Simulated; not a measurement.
Response to strain in CsBr

Consider CsBr in the CsCl type structure (space group Pm-3m, No. 221; a = 4.389 Å). Axes: x, y, z lie along the cube axes.

Strains are applied to the cell and any free atomic positions relax; under biaxial strain the out-of-plane vector relaxes too.

Levels (PAW): PBE (420 eV, without spin-orbit coupling); PBEsol (420 eV, no spin-orbit coupling).

The base cell above is that of PBE; each level relaxes its own structures.

```tsv
case	band gap, PBE	band gap, PBEsol
biaxial strain −2.33 %, plane normal [001], relaxed out of plane	4.34 eV	4.47 eV
biaxial strain +2.07 %, plane normal [001], relaxed out of plane	4.06 eV	4.24 eV
biaxial strain +3.08 %, plane normal [001], relaxed out of plane	3.97 eV	4.14 eV
biaxial strain +4.18 %, plane normal [001], relaxed out of plane	3.87 eV	4.02 eV
biaxial strain −2.12 %, plane normal [110], relaxed out of plane	4.30 eV	4.50 eV
biaxial strain −1.75 %, plane normal [110], relaxed out of plane	4.29 eV	4.49 eV
biaxial strain +1.34 %, plane normal [110], relaxed out of plane	4.18 eV	4.36 eV
biaxial strain +2.95 %, plane normal [110], relaxed out of plane	4.10 eV	4.26 eV
isotropic strain +1.36 %	4.11 eV	4.30 eV
uniaxial strain ε_xx = +1.63 %	4.18 eV	4.36 eV
tensor shear ε_xz = −0.79 %	4.26 eV	4.44 eV
strain tensor (xx, yy, zz, yz, xz, xy) = (−0.01, +1.70, +0.65, +0.53, +1.31, +1.30) %	4.14 eV	4.33 eV
```

PBE lies below PBEsol in every row, by 0.13 eV to 0.20 eV. They disagree on the order of biaxial strain −2.12 %, plane normal [110], relaxed out of plane and biaxial strain −2.33 %, plane normal [001], relaxed out of plane and of 1 more pair.

Stability against distortions was not tested.
